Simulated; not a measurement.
Defect migration in tetragonal SrTiO3: Sc-vacancy pair (Sc on one host Ti site, one O site vacant), charge state +1. The step: a nearby O atom hops onto the vacant site (Sc-vacancy distance between ideal sites 1.97 → 4.41 Å); the atom moves 2.19 Å along (-0.19, 0.20, -0.20) of the unit cell; the moving atom starts with neighbours Ti at 1.94, Ti at 2.04 Å and ends with Sc at 2.15; Ti at 1.89 Å. A PBE band (plane-wave PAW, one k-point at (0.250, 0.250, 0.250), 80 host sites, 87 SCF runs with any check of the saddle's order, static, no finite-size correction) gives a forward barrier of 0.32 eV. The saddle point's order was not checked. The charge state is imposed; whether it is stable for some Fermi level was not computed. Forms of the defect that were not tried may lie lower. The start lies 0.13 eV above the lowest site run (PBE).

Single points at the band's start and saddle point can refine it. Rough cost of one point, in units of the band's mean SCF on the same machine:

```csv
Level,Cost of one point
"PBE, a 2×2×2 k-point mesh shifted by half a step",about 4
"r2SCAN at 500 eV, one k-point at (0.250, 0.250, 0.250)",about 3
```

Task: Which of these move the barrier by more than 0.1 eV, and how far does each move it?

Result: Not one does. PBE, a 2×2×2 k-point mesh shifted by half a step: -0.01 eV; r2SCAN at 500 eV, one k-point at (0.250, 0.250, 0.250): +0.03 eV. Each functional is compared with PBE at the same k-points.

The program is a first-principles code.
